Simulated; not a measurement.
VN under load (space group P-6m2): band-structure transport figures

Given:

```
CELL_PARAMETERS angstrom
      2.69705     0.00000     0.00000
     -1.34853     2.33572     0.00000
      0.00000     0.00000     2.61170
ATOMIC_POSITIONS crystal
  V  0.66667 0.33333 0.00000
  N  0.33333 0.66667 0.50000
```

The numbers are results of PBEsol, rigid bands (plane waves, PAW, scalar-relativistic), not measurements. Condition of this run: hydrostatic pressure 5 GPa (the target of the relaxation). How the cell was made: cell and atoms relaxed with PBEsol, then loaded as said.

```
Property                                                               Value
------------------------------------  --------------------------------------
density of states at the Fermi level      0.275 states/(eV·cell), both spins
bare Sommerfeld coefficient                        0.32 mJ/(mol of atoms·K²)
Drude plasma energy                          1.88 (x), 1.88 (y), 1.71 (z) eV
root-mean-square Fermi velocity                                    2.8e5 m/s
resistivity times τ                   139 (x), 139 (y), 167 (z) ×10⁻²² Ω·m·s
```

A metal at this level (no band gap); rigid bands, thermally averaged at 300 K, both spins. Spin-orbit coupling is left out. τ is one relaxation time for all states.

VN under load (space group P-6m2) is not the form stable at room temperature and pressure; it is a metastable, high-pressure, high- or low-temperature or hypothetical form. Treated as nonmagnetic (a ferromagnetic start lost its moment, other orders weren't tried): VN under load (space group P-6m2).
